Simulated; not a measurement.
The reference is MgSe in the rock salt structure (space group Fm-3m, No. 225).

```xyz
2
Lattice="0.0000 2.7362 2.7362 2.7362 0.0000 2.7362 2.7362 2.7362 0.0000" Properties=species:S:1:pos:R:3 pbc="T T T"
Mg     0.0000     0.0000     0.0000
Se     2.7362     2.7362     2.7362
```

Cartesian axes are those of the cell as printed.

All numbers come from r2SCAN, spin-orbit coupling left out.

Now apply this change: tensor shear ε_xy = +1.71 % (engineering shear γ = 0.0342), atoms relaxed at fixed cell.

Task: Predict the stress tensor and what it implies for the stiffness.

Result: Stress of the strained cell less that of the base (GPa, compression positive):
```
   0.05   -1.66    0.00
  -1.66    0.05    0.00
   0.00    0.00   -0.04
```

Then −Δσ/γ with γ = 2ε = 0.0342 gives secant stiffness values (nonlinear terms included at this strain): C66 ≈ 49 GPa.

Whether these cells are dynamically stable was not tested.
